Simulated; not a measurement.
ZnS (F-43m), PBE, rigid bands run with an electronic-structure code: Condition of this run: functional PBE, cell relaxed with it. band gap 2.02 eV, N_c = 1.80e18 cm⁻³ and N_v = 9.17e19 cm⁻³ at 300 K, conductivity masses of 0.180 mₑ (electrons) and 0.802 mₑ (holes). Take k_BT = 0.02585 eV.

What built-in voltage has an abrupt junction with N_A = 1e16 and N_D = 1e17 cm⁻³, all dopants ionised?

V_bi = E_g/e − (k_BT/e) ln(N_c N_v/(N_A N_D)) = 2.02 − 0.02585 × 12.01 = 1.71 V. It follows the computed gap one for one.

Find the intrinsic carrier density and the intrinsic Fermi level.

n_i = √(N_c N_v) exp(−E_g/2k_BT) = 1.28e19 × exp(−39.07) = 1.4e2 cm⁻³. The level lies (k_BT/2) ln(N_v/N_c) = 51 meV from mid-gap (positive towards the conduction band). Each 0.1 eV added to the gap lowers n_i by a factor of 6.9.

What thermal injection velocity √(2k_BT/πm) limits a ballistic channel?

1.27e7 cm/s for electrons and 6.01e6 cm/s for holes, a ratio of √(m_h/m_e) = 2.11, for dilute carriers.

Rigid, parabolic bands with the computed gap; masses take one relaxation time for all states. Spin-orbit coupling is left out; where it splits the top of the valence band, N_v and the p-type Seebeck coefficient come out somewhat high without it.
